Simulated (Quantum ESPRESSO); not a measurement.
## Refining one setting for a (100) slab of Ru (cut from a parent of space group no. 194; 8 atoms in the cell)

```
Ru
1.0
    2.66721     0.00000     0.00000
    0.00000     4.20408     0.00000
    0.00000     0.00000    21.81680
Ru
8
Cartesian
  1.75794   1.05102   7.00001
  0.42433   3.15306   7.78159
  0.42433   1.05102   9.34501
  1.75794   3.15306  10.12670
  1.75794   1.05102  11.69010
  0.42433   3.15306  12.47170
  0.42433   1.05102  14.03510
  1.75794   3.15306  14.81679
```

Method of the run: PBE, GBRV 1.5 ultrasoft (PBE) pseudopotentials (plane waves; Quantum ESPRESSO 7.5).

The starting cell comes from a database of computed structures (which also holds hypothetical and non-ambient phases and stackings), without a prior relaxation at this level. The slab is cut from that crystal, and its faces are unrelaxed. Its lattice was rescaled in the plane by a random factor within 2.5 % of one. Spin polarisation is off.

Held fixed: ecutwfc = 40 Ry; ecutrho = 320 Ry; occupations = smearing; smearing = mp; degauss = 0.0099958 Ry; mixing_mode = local-TF; potentials = {Ru: ru_pbe_v1.2.uspp.F.UPF}; K_POINTS = automatic 10 7 1 0 0 0; tefield = true; dipfield = true; edir = 3; emaxpos = 0.97; eopreg = 0.05; eamp = 0; conv_thr = 1e-09 Ry; mixing_beta = 0.4.

ΔF is the free energy per atom less that of the last row (28.0).

The series runs over vacuum between outermost atoms (Å) = 5.0; 6.0; 8.0; 10.0; 12.0; 14.0; 15.0; 18.0; 22.0; 28.0.

Q: From which setting on does the largest force stay within 0.01 eV/Å of the last one?

A: From vacuum between outermost atoms (Å) = 8.0 on; the one before it is off by 0.013 eV/Å. The value it settles on is 0.416 eV/Å at this level of theory and with the other settings as held.

Q: From which setting on does the energy stay within 1 meV/atom of the last one?

A: From vacuum between outermost atoms (Å) = 6.0 on; the one before it is off by 1.8 meV/atom.

```tsv
vacuum between outermost atoms (Å)	ΔF (meV/atom)	largest force (eV/Å)	plane waves	iterations
5.0	-1.84	0.449	4188	19
6.0	-0.31	0.429	4520	19
8.0	-0.06	0.418	5168	20
10.0	-0.01	0.416	5824	18
12.0	0.00	0.416	6476	21
14.0	0.00	0.416	7132	23
15.0	0.00	0.416	7472	23
18.0	0.00	0.416	8436	24
22.0	0.00	0.416	9768	28
28.0	0.00	0.416	11720	28
```

Left out of this page: 2 runs of the series unsound by tests on forces, stress, charge or solver warnings.
